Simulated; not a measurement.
Consider Li in the bcc (W type) structure (space group Im-3m, No. 229; a = 3.435 Å; relaxed with 0.1 eV smearing). Axes: x, y, z lie along the cube axes.

Level of theory: PBE, PAW, cutoff 420 eV, no SOC.

For the base:

Pressure: 0.0 GPa

Now apply this change: compressive biaxial strain of 2.08 % in the plane normal to [111], as in epitaxy on a mismatched substrate; the out-of-plane cell vector and the atoms relax.

Q: Predict the new ratio −ε⊥/ε∥, pressure and energy relative to the base.

A: The ratio −ε⊥/ε∥ amounts to 0.54; the pressure (mean of the normal stresses, compression positive) goes from zero to 0.5 GPa; the energy goes up by 1.8 meV/atom.

Stability against distortions was not tested.
